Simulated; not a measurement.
Surface: beta-cristobalite SiO2(100) with geminal silanols, 2x2 cell, lowest Si atoms H-capped and held; cell 10.3 x 10.3 Å; in-plane lattice constant set by hand; about 5 Å thick over the host's atoms, 20 atoms held. All values below come from PBE-D3(BJ) (plane waves to 420 eV, PAW). k mesh 1 x 1 x 1. The slab states were run without spin polarisation. No spin-orbit coupling. Slab thickness, cell and mesh are as stated and are not converged limits. All energies are electronic energies at 0 K, without vibrations. Each state was relaxed from one prepared geometry.

One H2O a cell is brought to the surface left by an earlier step (SnMe4 exchanges a ligand with a surface O-H group and alkane forms), after CH4 has left. Relaxed result near the molecule:

```
atom    x (Å)   y (Å)   z (Å)
------  -----  ------  ------
Si(1)   0.143   5.507   5.781
Si(3)   5.232   5.577   5.714
O(15)   0.552   6.843   4.900
O(19)   5.696   6.941   4.941
O(36)   1.543  10.342   6.557
H(37)   1.462   9.580   7.156
O(40)   1.414   5.057   6.687
H(41)   2.337   5.313   6.449
H(43)   8.327   5.646   6.579
O(44)   4.157  10.937   6.890
H(45)   3.202  10.811   6.664
O(46)   6.707  10.337   6.520
H(47)   6.637   9.578   7.122
O(48)   6.595   5.138   6.573
O(50)   3.972   5.875   6.676
Sn(a0)  3.923   6.632   8.600
C(a5)   2.087   7.745   8.467
H(a6)   1.784   7.701   7.413
H(a7)   1.296   7.284   9.067
H(a8)   2.266   8.776   8.795
C(a9)   5.696   7.870   8.633
H(a10)  5.376   8.919   8.613
H(a11)  6.293   7.678   9.531
H(a12)  6.309   7.622   7.757
C(a13)  3.935   4.795   9.704
H(a14)  3.655   4.982  10.746
H(a15)  3.214   4.120   9.230
H(a16)  4.936   4.351   9.663
O(b0)   3.759   7.821  11.245
H(b1)   4.522   8.398  11.410
H(b2)   2.996   8.420  11.258
```

### Question
What is the adsorption energy against the free H2O and the slab before, and how much of it is dispersion?

### Answer
-0.24 eV (negative: bound); the D3 term gives -0.10 eV of it. Its closest contacts to the rest of the cell: H(b2)...H(a8) 2.59 Å, H(b1)...H(a11) 2.68 Å, O(b0)...H(a14) 2.88 Å.

Here SnMe4 is tetramethyltin. The cristobalite slab is an idealised model of a hydroxylated silica surface, not a relaxed bulk phase.
